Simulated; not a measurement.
Base system: CrI3 in the BiI3 type structure (space group R-3, No. 148; ferromagnetic; layered, stacked along the Cartesian z axis).

Space group R-3, hexagonal axes (No. 148); a = 6.6561 Å, b = 6.6561 Å, c = 18.6217 Å, α = 90.00°, β = 90.00°, γ = 120.00°

```csv
atom,site,symmetry,x,y,z
Cr,6c,3.,0.0000,0.0000,0.3342
I,18f,1,0.3453,0.0024,0.0823
```
(The calculation used a cell of 8 atoms; values per cell refer to that cell.)

Computed with PBEsol-D3(BJ) (PAW; 420 eV plane waves; scalar-relativistic without spin-orbit coupling), earlier PAW set.

For the base:

The largest site moment is 2.85 μB, the gap character is indirect, k = (0.167, 0.167, -1/3) in the run's primitive reciprocal basis → T and the lattice parameter a is 6.656 Å. The band gap comes out as 0.94 eV.

Now apply this change: a hydrostatic pressure of 7 GPa.

Q: What happens to the largest site moment, gap character, lattice parameter a and band gap?

A: The largest site moment decreases by 0.12 μB to 2.73 μB; the gap character becomes indirect, Γ → k = (0.167, -1/2, -1/2) in the run's primitive reciprocal basis (base: indirect, k = (0.167, 0.167, -1/3) in the run's primitive reciprocal basis → T); the lattice parameter a falls by 0.3126 Å (6.656 Å → 6.344 Å); the band gap falls by 0.45 eV to 0.49 eV.

The magnetic state is the one reached from the starting moments; the real material's order can differ, and small cells can't hold many antiferromagnetic ones. With I present, leaving out spin-orbit coupling can change the band edges. Load acts through the strain it causes; cell and atoms are relaxed under it. Stability against distortions was not tested. Competing high-pressure phases were not computed. A gap here joins edges of opposite spin (a spin-flip gap). The program warned that a D3 coordination switch lies within reach, so dispersion energies are less smooth here.
